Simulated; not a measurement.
BaS (Fm-3m), PBEsol, rigid bands: N_c = 2.74e19 cm⁻³ at 300 K and an electron conductivity mass of 0.435 mₑ.

**Question.** For 1e16 electrons per cm³ at 300 K, place the Fermi level, estimate the Seebeck coefficient of a parabolic band with constant τ, and give mobility and conductivity for τ = 50 fs.

**Answer.** The level lies k_BT ln(N_c/n) = 0.205 eV below the conduction-band minimum. S ≈ −(k_B/e)[ln(N_c/n) + 5/2] = -898 μV/K, against -897 μV/K from the full bands (mean over directions). μ = eτ/m = 202 cm²/(V·s) and σ = neμ = 0.324 S/cm. τ is assumed, not computed.

Band transport and this doping are assumed; polarons and phonon drag are left out. Spin-orbit coupling is left out.

Formula and space group known from diffraction (Crystallography Open Database), not checked to be the room-temperature form: BaS (Fm-3m).
